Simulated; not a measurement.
Worked example: self-consistent single point of the (111) slab of BaZrO3 (cut from a parent of space group no. 221; 15 atoms in the cell).

Computed with PBE, PAW files (plane waves).

The change in words: lattice scaled in the plane by 1.015. Reference geometry:
```
CELL_PARAMETERS angstrom
      6.08470     0.00000     0.00000
      3.04235     5.26951     0.00000
      0.00000     0.00000    16.08010
ATOMIC_POSITIONS crystal
  Ba 0.63617 0.63617 0.38656
  Ba 0.30284 0.30284 0.53781
  Ba 0.96950 0.96950 0.68906
  Zr 0.30284 0.30284 0.31094
  Zr 0.96950 0.96950 0.46219
  Zr 0.63617 0.63617 0.61343
  O  0.63617 0.13617 0.38656
  O  0.13617 0.13617 0.38656
  O  0.13617 0.63617 0.38656
  O  0.30284 0.80284 0.53781
  O  0.80284 0.80284 0.53781
  O  0.80284 0.30284 0.53781
  O  0.96950 0.46950 0.68906
  O  0.46950 0.46950 0.68906
  O  0.46950 0.96950 0.68906
```

Reference input (self-consistent single point, DFT, PBE, plane waves, PAW files): kpoints.mp_grid.grid = 4 4 1; hamiltonian.xc = pbe; hamiltonian.pseudopotentials = {kind: paw} (the program's default PAW files); scf.occupations.method = cold; scf.occupations.width = 0.1 eV; efield.axis = 3; efield.dipole_correction = true. This run's input differs from it in these lines:

```diff
@@ -2,4 +2,4 @@
   lattice:
-    - [6.08470300, 0.00000000, 0.00000000]
-    - [3.04235200, 5.26950800, 0.00000000]
+    - [6.17597400, 0.00000000, 0.00000000]
+    - [3.08798700, 5.34855100, 0.00000000]
     - [0.00000000, 0.00000000, 16.08010000]
```

The program printed (abridged):

```
SCF iter   1: F=—  HF=-35550.233144 eV  |F-HF|=—  |Δ(HF+E_count)|=         —  Δρ=1.13e-1  dr2=1.24e2  ethr=3.10e-3  p=0.008 e·Å  D=2.76e-3 V/Å  ΔV_dip=-0.04 eV  dr2_dipole=3.11e1  V_vac-E_F(+/−)=8.43/8.50 eV  ⟨swp⟩=10.2  Hψ=1620  notcnv=0
all-band conjugate gradients solve this SCF's bands
efield: sawtooth ramp at fractional position 0.9500 (placed from the atoms, in the widest stretch of the axis that holds none …
   [... lines left out ...]
WARN: efield: at this solve's end the planar-averaged density reaches 1.40e-3 e/Å³ inside the ramp window [0.8878, 0.1122] (bound 1e-5 e/Å³) …
SCF 1 converged in 20 iterations: F = -35521.441051 eV  dr2 = 1.52e-8
Stability not checked (fill_not_monotonic)
Free energy (F): -35521.441051 eV
Internal energy: -35521.440103 eV  (E = F + TS)
E sigma→0 (E₀):  -35521.440735 eV
Entropy (-TS):   -0.000947 eV (-0.063 meV/atom)
Fermi energy:    2.235905 eV
Dipole field:    D = -0.125172 V/Å  (p = -0.367431 e·Å, saw-weighted, corrected)
Work function:   Φ+ = withheld (plateau slope 1.0e-2 eV/Å)   Φ− = withheld (plateau slope 1.1e-1 eV/Å)
Levels:          The Fermi level and band energies are counted from a zero that moves with the ramp; work functions are not
   [... lines left out ...]
  atom   9  O     -0.00000000    -2.38426083    -2.55402379
  atom  10  O     -1.01492109     0.58596496    -2.01887716
  atom  11  O      1.01492109     0.58596496    -2.01887716
  atom  12  O     -0.00000000    -1.17192993    -2.01887716
  atom  13  O     -1.10197910     0.63622793    -1.56723598
  atom  14  O      1.10197910     0.63622793    -1.56723598
  atom  15  O     -0.00000000    -1.27245586    -1.56723598
```

The run converged in 20 iterations. Against the reference run the free energy rises by 32.0 meV/atom and the largest force goes from 6.061 to 6.357 eV/Å.

The starting cell comes from a database of computed structures (which also holds hypothetical and non-ambient phases and stackings), without a prior relaxation at this level. The slab is cut from that crystal, and its faces are unrelaxed. Its lattice was rescaled in the plane by a random factor within 2.5 % of one. For this run, on top of that: lattice scaled in the plane by 1.015. Spin polarisation is off, though cut faces can carry moments; the slab shows no gap. Forces in this geometry exceed 1 eV/Å.

Keys are those of the program.
